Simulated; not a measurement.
The reference is CuAu (space group P4/mmm, No. 123; a = 2.8694 Å, c = 3.6452 Å; relaxed with 0.1 eV smearing). Axes: x, y, z lie along a, b, c of the conventional cell.

The values are results of plane-wave PAW DFT at the PBE level (unnamed code 420 eV), no spin-orbit coupling, not measurements.

Before the change:

* **Pressure**: 0.0 GPa
* **Shortest interatomic distance**: 272.7 pm

It is then changed as follows: a pure shear with ε_xz = ε_zx = 0.0200, atoms relaxed at fixed cell.

### Question
Predict the new pressure and shortest interatomic distance.

### Answer
The pressure (mean of the normal stresses, compression positive) goes from zero to 0.3 GPa; the shortest interatomic distance drops by 3.8 pm (272.7 pm → 268.9 pm).

The cells carry an imposed strain or load. Whether these cells are dynamically stable was not tested. The final runs are not spin-polarised.
